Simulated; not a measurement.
Take BaH2 (space group P-3m1, No. 164; a = 4.089 Å, c = 3.502 Å) as the base. Axes: x lies along a and z along c of the hexagonal cell.

All numbers come from plane-wave PAW DFT at the r2SCAN+rVV10 level (unnamed code 500 eV), scalar-relativistic without spin-orbit coupling.

Base values:

* **Gap character**: direct at Γ
* **Smallest direct gap**: 1.15 eV
* **Electron mass**: 0.30, 1.5, 1.5 mₑ

Now apply this change: 1 GPa uniaxial compression along x, with the cell and atoms free to relax against it. The base structure gives way under this load and transforms to a body-centred orthorhombic one (Immm, No. 71; 3.546, 3.596, 7.654 Å), with the repeat along x shrinking from 4.089 to 3.546 Å.

Task: How does this affect the gap character, smallest direct gap and electron mass?

Result: The gap character becomes indirect, Γ → T (base: direct at Γ); the smallest direct gap grows by 0.80 eV to 1.95 eV; the electron mass (principal values) changes from 0.30, 1.5, 1.5 mₑ to 0.15, 0.60, 1.1 mₑ. These changes belong to the structural transformation and are no measure of the elastic response to 1 GPa.

Effective masses come from finite differences of ±0.01 Å⁻¹. One number stands for values within 4 % of each other. Only the symmetry that the load breaks is released, and stability is untested. BaH2 in this structure type is a model phase that may not exist. k-point labels follow each cell's own Brillouin zone.
